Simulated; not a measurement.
# Computed paths: interstitial Cu in tetragonal SrTiO3, charge state +1

Defect: interstitial Cu in tetragonal SrTiO3, charge state +1. Level of theory: PBE, PAW (plane waves to 420 eV).

160-site cell at the relaxed PBE lattice, one k-point at (0.250, 0.250, 0.250), smearing 0.01 eV, spin-restricted, no finite-size correction. Energies are static. The charge state is imposed; whether it is stable for some Fermi level was not computed. Sites that were not tried may lie lower.

Barriers: single points on a 2×2×2 k-point mesh shifted by half a step at the bands' geometries.

```csv
Route,Start site over the lowest site run (eV),Hop (Å),Forward barrier (eV),Backward barrier (eV),Neighbours at the start,Neighbours at the saddle,Saddle order,"Forward, on the band's own sampling (eV)"
Cu moves alone to another site,0.00,1.14,0.11,0.11,"2 O at 1.90, O at 1.91 Å","2 O at 1.87, 2 O at 2.31 Å","inconclusive, on a symmetry element",0.13
"several atoms move together, Cu the farthest",0.00,2.06,1.04,0.94,"2 O at 1.90, O at 1.91 Å","O at 1.86, O at 2.07, 2 O at 2.19, O at 2.38; Sr at 2.36 Å",inconclusive,1.05
```

Paths come from CI-NEB runs. Of the routes that converged and passed our checks, the lowest saddle point lies 0.11 eV above the lowest of the sites run (Cu moves alone to another site); other sites, such as split forms, and other routes may lie lower. A band can be held on a symmetry element, so unchecked saddle points there may be too high. A further band (several atoms move together, Cu the farthest, 2.51 Å) gave 0.97 eV forward on its own sampling, 0.97 eV above the lowest site run, but a shoulder points to a second hump between its images, so it is not taken as a result.
